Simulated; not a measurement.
LiCl, response to strain

Base system: LiCl in the rock salt structure (space group Fm-3m, No. 225; a = 5.150 Å). Axes: x, y, z lie along the cube axes.

Strains are applied to the cell and any free atomic positions relax; under biaxial strain the out-of-plane vector relaxes too; under stress the whole cell relaxes.

Levels (PAW): PBE (420 eV, without spin-orbit coupling); r2SCAN (500 eV, without spin-orbit coupling).

The base cell above is that of PBE; each level relaxes its own structures.

```json
[
 {"case": "biaxial strain +3.88 %, plane normal [110], relaxed out of plane", "shift of the gap caused by the change, PBE": "-0.48 eV", "shift of the gap caused by the change, r2SCAN": "-0.53 eV"},
 {"case": "isotropic strain +5.86 %", "shift of the gap caused by the change, PBE": "-0.85 eV", "shift of the gap caused by the change, r2SCAN": "-0.94 eV"},
 {"case": "uniaxial strain ε_xx = −4.98 %", "shift of the gap caused by the change, PBE": "+0.25 eV", "shift of the gap caused by the change, r2SCAN": "+0.24 eV"},
 {"case": "uniaxial strain ε_xx = −0.80 %", "shift of the gap caused by the change, PBE": "+0.04 eV", "shift of the gap caused by the change, r2SCAN": "+0.04 eV"},
 {"case": "uniaxial strain ε_xx = +3.76 %", "shift of the gap caused by the change, PBE": "-0.25 eV", "shift of the gap caused by the change, r2SCAN": "-0.28 eV"},
 {"case": "uniaxial strain ε_xx = +4.90 %", "shift of the gap caused by the change, PBE": "-0.32 eV", "shift of the gap caused by the change, r2SCAN": "-0.36 eV"},
 {"case": "uniaxial strain ε_zz = −2.49 %", "shift of the gap caused by the change, PBE": "+0.12 eV", "shift of the gap caused by the change, r2SCAN": "+0.14 eV"},
 {"case": "strain tensor (xx, yy, zz, yz, xz, xy) = (−1.63, +1.13, +1.26, +0.61, +1.45, −0.86) %", "shift of the gap caused by the change, PBE": "-0.16 eV", "shift of the gap caused by the change, r2SCAN": "-0.17 eV"},
 {"case": "uniaxial stress, 2 GPa tension along x", "shift of the gap caused by the change, PBE": "-0.34 eV", "shift of the gap caused by the change, r2SCAN": "-0.27 eV"},
 {"case": "uniaxial stress, 8 GPa compression along z", "shift of the gap caused by the change, PBE": "-0.03 eV", "shift of the gap caused by the change, r2SCAN": "+0.04 eV"}
]
```

The two levels differ most for isotropic strain +5.86 %. They disagree on the order of uniaxial stress, 2 GPa tension along x, and uniaxial strain ε_xx = +4.90 %: PBE lowers the gap more under the stress, r2SCAN under the strain.

A biaxial case was relaxed in a doubled cell and then solved in the primitive one. Beyond what the load breaks, stability against distortions was not tested.
